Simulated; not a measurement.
Slabs of growing thickness of the unreconstructed (111) surface of fcc Ni, ferromagnetic, cut through 3 bonds a cell: one cell (area 5.363 Å²), one k-mesh (17x17x1), Fermi-Dirac smearing 0.1 eV, spin-polarised, all atoms relaxed, both faces alike. ε = E − N × (-5839.64 eV), an offset taken to keep the numbers short.

These are PBE (plane waves to 420 eV, PAW) values and carry that method's errors.

```json
[
 {"atoms N": "4", "ε (eV)": "0.974", "work function (eV)": "5.07"},
 {"atoms N": "5", "ε (eV)": "0.890", "work function (eV)": "5.06"},
 {"atoms N": "6", "ε (eV)": "0.816", "work function (eV)": "5.06"},
 {"atoms N": "7", "ε (eV)": "0.730", "work function (eV)": "5.06"},
 {"atoms N": "8", "ε (eV)": "0.650", "work function (eV)": "5.06"},
 {"atoms N": "10", "ε (eV)": "0.485", "work function (eV)": "5.06"},
 {"atoms N": "12", "ε (eV)": "0.323", "work function (eV)": "5.06"},
 {"atoms N": "16", "ε (eV)": "?", "work function (eV)": "5.06"}
]
```

Q: Fit ε = 2Aγ + N δ to the rows given, find the surface energy γ and predict ε for the thickest slab.

A: Least squares gives δ = -0.0814 eV an atom and an intercept of 1.300 eV, so γ = 1.300/(2 × 5.363) eV/Å² × 16.02 = 1.94 J/m². For N = 16: 1.300 + 16 × (-0.0814) = -0.002 eV; the run gave -0.002 eV, 0.000 eV from the prediction. Against a separate bulk run in a cell laid along the same planes the thickest slab gives γ = 1.95 J/m².

Left out: N = 2, N = 3 (under 5 Å); 2 runs of this family that did not converge or found no flat vacuum level.
